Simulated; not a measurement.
Model: beta-cristobalite SiO2(111) with single silanols, 2x2 cell, lowest Si atoms H-capped and held; cell 10.3 x 10.3 Å at 60°; in-plane lattice constant set by hand; about 7 Å thick over the host's atoms, 24 atoms held. All values below come from PBE-D3(BJ) (plane waves to 420 eV, PAW). Sampling: 1x1x1 k points. The slab states were run without spin polarisation. No Hubbard U. A thicker slab, a larger cell or a denser mesh can move such energies by a tenth of an eV or more. Energies are static: no zero-point or thermal part. Each state was relaxed from one prepared geometry.

One SiH4 a cell is brought to the surface left by an earlier step (MoF6 exchanges a ligand with a surface O-H group and HF forms), after HF has left. Relaxed result near the molecule:

```
atom     x (Å)   y (Å)   z (Å)
------  ------  ------  ------
O(17)   11.719   0.738   7.493
O(28)   11.068   5.207   7.501
O(48)    9.961  -0.418   9.163
H(49)    9.975   0.235   9.879
O(50)    7.703   4.256   9.171
O(52)   12.895   4.268   9.225
H(53)   12.312   3.663   9.708
O(54)   15.108  -0.252   9.221
H(55)   10.043   7.782   9.549
Mo(a0)   8.750   4.169  10.666
F(a2)    9.971   4.146  12.070
F(a3)   10.052   3.203   9.712
F(a4)    7.544   5.066  11.734
F(a5)    8.042   2.559  11.236
F(a6)    9.554   5.794  10.176
Si(b0)  12.470   0.646  11.309
H(b1)   12.708  -0.769  10.917
H(b2)   11.012   0.829  11.609
H(b3)   13.249   0.997  12.529
H(b4)   12.829   1.565  10.194
```

Q: What is the adsorption energy against the free SiH4 and the slab before, and how much of it is dispersion?

A: -0.26 eV (negative: bound); the D3 term gives -0.26 eV of it. Its closest contacts to the rest of the cell: H(b2)...H(49) 2.10 Å, H(b4)...H(53) 2.21 Å, H(b4)...O(52) 2.87 Å.

The cristobalite slab is an idealised model of a hydroxylated silica surface, not a relaxed bulk phase.
